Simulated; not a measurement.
Surface energy of the (322) surface of bcc Ta in its 1x1 cell, outermost plane spacing 0.40 Å in the ideal cut, worked from total energies, which count from the potentials' own zero.

The numbers are results of LDA, at the PBE geometry (plane waves to 420 eV, PAW), not measurements.

Slab: 27 atoms, 10.5 Å thick at the start (thin: gaps and levels are the slab's own); k 8x4x1, smearing 0.1 eV, dipole-corrected; single point; on the structure that PBE left under its start's symmetry; no spin, no spin-orbit, no U.

```tsv
quantity	value
slab, Ta27	-261412.2851 eV
bulk cell, Ta, on the slab's in-plane mesh	-9682.5699 eV
area of one face	45.420 Å²
```

Q: What surface energy follows, as the mean over the slab's two faces?

A: the slab holds N = 27 bulk cells, so E(slab) − N·E(bulk) = 17.103 eV. Divided by 2A = 90.84 Å² this is 188.3 meV/Å², and with 1 eV/Å² = 16.02 J/m², γ = 3.02 J/m².
